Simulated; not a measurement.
Defect: interstitial Cu in zinc-blende CuBr, charge state +1. The step: a concerted move, in which Cu travels most; the atom moves 2.54 Å along (-0.32, -0.01, -0.31) of the unit cell; the moving atom starts with neighbours Br at 2.48, Br at 2.55, Br at 2.56; Cu at 2.56, 2 Cu at 2.58, Cu at 2.67 Å and ends with Br at 2.48, Br at 2.54, Br at 2.58; Cu at 2.57, 2 Cu at 2.59, Cu at 2.68 Å. DFT values are from the program (plane-wave PAW, 420 eV unless said) in a cell of 64 host sites, spin-restricted, static, with no finite-size correction. The charge state is imposed; whether it is stable for some Fermi level was not computed. Sites that were not tried may lie lower. The start lies 0.25 eV above the lowest site run (PBE). For the PBE band: the program found a first-order saddle point.

| Level | Forward barrier (eV) | Cost of the band or of the saddle's single point |
|---|---|---|
| CHGNet universal potential (has no charge state), its own band | 0.08 | - |
| PBE, one k-point at (0.250, 0.250, 0.250), band relaxed | 0.16 | very roughly 2.2 core-hours |
| PBE, a 2×2×2 k-point mesh shifted by half a step, same geometries | 0.15 | roughly 6 core-minutes |
| r2SCAN at 500 eV, one k-point at (0.250, 0.250, 0.250), same geometries | 0.12 | roughly 4 core-minutes |

The program is a first-principles code.
